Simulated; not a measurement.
Consider TlCl in the CsCl type structure (space group Pm-3m, No. 221; a = 3.7692 Å). Axes: x, y, z lie along the cube axes.

Calculations: PBEsol, without spin-orbit coupling.

The change: an isotropic linear strain of −1.00 %, atoms relaxed at fixed cell.

**Question.** Predict the stress tensor and what it implies for the stiffness.

**Answer.** Stress of the strained cell less that of the base (GPa, compression positive):
```
   0.98    0.00    0.00
   0.00    0.98    0.00
   0.00    0.00    0.98
```

Then B = −ΔP/(ΔV/V₀) with ΔV/V₀ = -0.0297 gives secant stiffness values (nonlinear terms included at this strain): B ≈ 33 GPa.

Stability against distortions was not tested.
